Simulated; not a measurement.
A self-consistent single point of TiC (I4mm, 2 atoms in the cell) with the unnamed code.

Method of the run: PBE (plane waves, PAW; the unnamed code).

```yaml
crystal:
  lattice:
    - [0.00000, 2.15850, 2.15850]
    - [2.15850, 0.00000, 2.15850]
    - [2.15850, 2.15850, 0.00000]
  atoms:
    - { symbol: Ti, position: [0.01158, 0.01158, 0.98842] }
    - { symbol: C, position: [0.50000, 0.50000, 0.50000] }
```

Reference input (self-consistent single point, DFT, PBE, plane waves, default PAW files): basis.ecutwfc = 420 eV; kpoints.mp_grid.grid = 13 13 13; hamiltonian.xc = pbe; hamiltonian.pseudopotentials = {kind: paw} (the program's default PAW files); scf.occupations.method = fermi_dirac; scf.occupations.width = 0.1 eV. This run's input differs from it in these lines:

Unnamed-code input:
```diff
@@ -10,3 +10,3 @@
 basis:
-  ecutwfc: 420.0
+  ecutwfc: 505.0
 kpoints:
```

Output, abridged:

```
SCF iter   1: F=—  HF=-2752.267273 eV  |F-HF|=—  |Δ(HF+E_count)|=         —  Δρ=3.76e-3  dr2=2.05e-3  ethr=1.77e-3  ⟨swp⟩=4.4  Hψ=11800  notcnv=0
all-band conjugate gradients solve this SCF's bands
preconditioner: auto → none
SCF iter   2: F=—  HF=-2752.266880 eV  |F-HF|=—  |Δ(HF+E_count)|=   3.93e-4  Δρ=2.40e-3  dr2=9.83e-4  ethr=1.28e-5  ⟨swp⟩=1.0  Hψ=3920  notcnv=0
SCF iter   3: F=—  HF=-2752.266745 eV  |F-HF|=—  |Δ(HF+E_count)|=   1.35e-4  Δρ=2.09e-4  dr2=2.37e-6  ethr=6.14e-6  ⟨swp⟩=2.1  Hψ=2724  notcnv=0
SCF iter   4: F=—  HF=-2752.266747 eV  |F-HF|=—  |Δ(HF+E_count)|=   1.49e-6  Δρ=5.49e-5  dr2=3.41e-7  ethr=1.48e-8  ⟨swp⟩=2.0  Hψ=3755  notcnv=0
iter 5 did not close the SCF: its close was put off for the readings that it lacked (scf_convergence_deferred on its scf_iter line)
SCF iter   5: F=-2752.266747 eV  HF=-2752.266747 eV  |F-HF|=2.05e-9  |Δ(HF+E_count)|=   1.29e-7  Δρ=9.43e-6  dr2=1.17e-8  ethr=2.13e-9  ⟨swp⟩=2.0  Hψ=3707  notcnv=0
SCF iter   6: F=-2752.266747 eV  HF=-2752.266747 eV  |F-HF|=5.12e-10  |Δ(HF+E_count)|=   1.21e-9  Δρ=1.99e-6  dr2=6.64e-10  ethr=7.30e-11  ⟨swp⟩=2.0  Hψ=7835  notcnv=0
SCF 1 converged in 6 iterations: F = -2752.266747 eV  dr2 = 6.64e-10
Free energy (F): -2752.266747 eV
Internal energy: -2752.256933 eV  (E = F + TS)
E sigma→0 (E₀):  -2752.261840 eV
Entropy (-TS):   -0.009813 eV (-4.907 meV/atom)
Fermi energy:    14.869605 eV
--- Forces (eV/Å), atoms counted from 1 ---
  atom   1  Ti     0.00000000     0.00000000    -0.48188337
  atom   2  C      0.00000000     0.00000000     0.48190638
--- Stress (GPa, compression-positive) ---
        2.878695       0.000000       0.000000
        0.000000       2.878695       0.000000
        0.000000      -0.000000       3.611694
  P = ⅓ Tr σ = 3.1230 GPa (31.230 kbar)
  The stress holds the Pulay correction. Without it, at fixed plane waves, as pw.x and ABINIT print it: P = 3.0862 GPa
```

The run converged in 6 iterations. Against the reference run the free energy falls by 1.9 meV/atom, the pressure hardly changes (3.16 to 3.12 GPa) and the largest force stays at 0.482 eV/Å.

The starting cell has typed, rounded lattice constants, without a prior relaxation at this level. Its lattice was rescaled by up to half a per cent. One atom was moved a little off its site on purpose. Spin polarisation is off. The unnamed code's pressure includes its estimate of the finite-basis (Pulay) stress.
